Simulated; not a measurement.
Calculation: PBE with D3(BJ) dispersion (plane waves to 420 eV, PAW).

Host crystal: anatase TiO2, with a band gap (PBE, scalar-relativistic without spin-orbit coupling).

Plane-averaged electrostatic potential energy along the normal, in eV from the highest filled level, for H2S on the 1x1 (101) surface of anatase TiO2 (cut with top plane O), one in a 2x1 cell, started at the site 'over Ti at depth 0.9 Å':

(z (Å), V (eV)): (5.34, 7.37); (5.64, 7.37); (5.94, 7.37); (6.23, 7.37); (6.53, 7.37); (6.83, 7.37); (7.12, 7.37); (7.42, 7.36); (7.72, 7.35); (8.02, 7.32); (8.31, 7.23); (8.61, 6.96); (8.91, 6.11); (9.20, 3.70); (9.50, 1.09); (9.80, -2.47); (10.09, -5.69); (10.39, -8.79); (10.69, -10.36); (10.98, -8.64); (11.28, -4.84); (11.58, -1.35); (11.88, 0.81); (12.17, 2.61); (12.47, 3.77); (12.77, 2.81); (13.06, 0.69); (13.36, -1.73); (13.66, -4.91); (13.95, -9.13); (14.25, -11.04); (14.55, -8.67); (14.84, -4.51); (15.14, -1.38); (15.44, 0.89); (15.73, 2.93); (16.03, 3.61); (16.33, 2.29); (16.62, 0.39); (16.92, -2.07); (17.22, -5.48); (17.52, -8.92); (17.81, -10.18); (18.11, -7.97); (18.41, -4.97); (18.70, -1.76); (19.00, 1.38); (19.30, 3.83); (19.59, 5.70); (19.89, 5.43); (20.19, 3.97); (20.48, 3.41); (20.78, 3.36); (21.08, 3.59); (21.38, 5.05); (21.67, 6.07); (21.97, 6.44); (22.27, 6.59); (22.56, 6.65); (22.86, 6.67); (23.16, 6.68); (23.45, 6.69); (23.75, 6.69); (24.05, 6.69); (24.34, 6.69); (24.64, 6.69); (24.94, 6.69); (25.23, 6.69); (25.53, 6.69)

Slab: 39 atoms, 9.4 Å thick at the start under the adsorbate (thin: gaps and levels are the slab's own); k 3x4x1, smearing 0.01 eV, dipole-corrected; 14 atoms held, the rest relaxed; no symmetry held; no spin, no spin-orbit, no U. At the end it is bonded to Ti. In D3-corrected PBE this state lies 0.03 eV over the lowest of the starts that converged ('over Ti at depth 1.4 Å').

The surface cell has an area of 39.58 Å². What dipole along the normal does the step between the two vacuum levels imply?

the top vacuum level lies 0.68 eV below the bottom one; p = −ε₀ A ΔV (ε₀ = 0.005526 e/(V·Å)) gives 0.15 e·Å a cell.
